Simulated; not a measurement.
System: cubic perovskite RbMnF₃. Method: PBEsol-D3(BJ) (PAW).

Settings: plane-wave cutoff 520 eV, 8×8×8 k mesh, Fermi–Dirac smearing 0.01 eV, spin-polarised start, scalar-relativistic PAW data made under PBE.

Pressure at four volumes; x = ln(V/14.767 Å³). One pressure is withheld.

```tsv
V (Å³/atom)	x	P (GPa)
13.881	-0.0619	5.23
14.767	0.0000	0.00
15.358	0.0392	-2.61
15.653	0.0583	?
```

Pass a parabola P(x) through the three rows shown, estimate the bulk modulus and its pressure derivative near zero pressure, and predict the withheld pressure.

Slopes between the rows: (0.00 − (5.23))/(0.0000 − (-0.0619)) = -84.49 and (-2.61 − (0.00))/(0.0392 − (0.0000)) = -66.58 GPa. Their difference over the span 0.1011 is c = 17.91/0.1011 = 177.2 GPa, so P(x) = 5.23 + (-84.49)(x − (-0.0619)) + 177.2 (x − (-0.0619))(x − (0.0000)). At the middle row B = −dP/dx = −[-84.49 + 177.2 × 0.0619] = 73.5 GPa, and B′ = dB/dP = 2c/B = 4.8. At x = 0.0583 the parabola gives -3.68 GPa; the run gives -3.71 GPa. The Birch–Murnaghan fit to the energies at all volumes has B0 = 73.0 GPa and B′ = 4.7.

Note: the run is ferromagnetic, with one formula unit per cell, whereas real RbMnF₃ orders antiferromagnetically at low temperature. The cell was held cubic at every volume.
